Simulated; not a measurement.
Reference: Au (Fm-3m), PBEsol, rigid bands (plane waves, PAW, scalar-relativistic); geometry: cell and atoms relaxed with PBEsol.

```
Au
1.0
    0.00000     2.04130     2.04130
    2.04130     0.00000     2.04130
    2.04130     2.04130     0.00000
Au
1
Direct
  0.00000   0.00000   0.00000
```

The density of states at the Fermi level per atom comes out as 0.28 states/eV, the drude plasma energy comes out as 8.9 eV and the root-mean-square Fermi velocity is 13.5 ×10⁵ m/s. The resistivity times mean free path is 8.4 ×10⁻¹⁶ Ω·m².

Q: Swap Au for Ag, keeping the structure type. How do these values move?

A: Ag (Fm-3m): volume per atom 17.0 to 16.7 Å³; density of states at the Fermi level per atom falls (0.28 states/eV to 0.26 states/eV); Drude plasma energy stays about the same (8.9 eV to 9.2 eV); root-mean-square Fermi velocity stays about the same (13.5 ×10⁵ m/s to 14.3 ×10⁵ m/s); resistivity times mean free path stays about the same (8.4 ×10⁻¹⁶ Ω·m² to 8.4 ×10⁻¹⁶ Ω·m²).

Q: Swap Au for Cu, keeping the structure type. How do these values move?

A: Cu (Fm-3m): volume per atom 17.0 to 11.3 Å³; density of states at the Fermi level per atom stays about the same (0.284 states/eV to 0.299 states/eV); Drude plasma energy stays about the same (8.9 eV to 9.1 eV); root-mean-square Fermi velocity falls (13.5 ×10⁵ m/s to 10.9 ×10⁵ m/s); resistivity times mean free path falls (8.4 ×10⁻¹⁶ Ω·m² to 6.5 ×10⁻¹⁶ Ω·m²).

Q: Replace Au by Rh on the same sites and relax. What happens?

A: Rh (Fm-3m): volume per atom 17.0 to 13.5 Å³; density of states at the Fermi level per atom rises (0.28 states/eV to 1.24 states/eV); Drude plasma energy rises (8.9 eV to 10.2 eV); root-mean-square Fermi velocity falls (13.5 ×10⁵ m/s to 6.6 ×10⁵ m/s); resistivity times mean free path falls (8.4 ×10⁻¹⁶ Ω·m² to 3.3 ×10⁻¹⁶ Ω·m²).

Moves up to 7 % count as about the same. Metals at this level; values at 300 K, both spins, means over directions. As a rough test of the mesh, the Fermi surface's area from every second k point differs by up to 5 %. The product of resistivity and mean free path takes one path for all states. Spin-orbit coupling is left out.

The missing spin-orbit coupling matters most for Au (Fm-3m).
